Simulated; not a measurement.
**Energy of CsCl-type SrTe (model structure) less that of rock-salt SrTe, by level of theory**

No measured value is used here.

| level (code) | value (meV/atom) |
|---|---|
| LDA | 211 |
| PBE | (withheld) |
| PBEsol | 211 |
| r²SCAN | 270 |

Question: Complete the blanks.

Answer: 
- PBE, value (meV/atom): 240

Each level is taken at its own relaxed cell. The program's density-functional and Hartree–Fock values are scalar-relativistic unless marked +SOC, with PAW data made under PBE.

A model structure was made by putting elements into a prototype or built by hand; it is no filed structure, need not be a known phase, and can be a saddle point held by its symmetry.
